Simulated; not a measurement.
System: CsCl-type AlPd (structure not from a measured cell). Method: r²SCAN (plane waves, PAW).

Numerical settings: plane-wave cutoff 500 eV, 18×18×18 k mesh, Fermi–Dirac smearing 0.1 eV, scalar-relativistic PAW data made under PBE.

Computed at the level's own relaxed cell.

Question: Estimate the equilibrium volume per atom and lattice constant a that the calculation returns.

Answer: 
equilibrium volume per atom: 14.21 Å³/atom
lattice constant a: 3.052 Å

The run finds no gap.

Note: the relaxation could not lower the start's symmetry, so the cell can be a saddle point above a distorted one.

Static lattice: no zero-point or thermal effects.
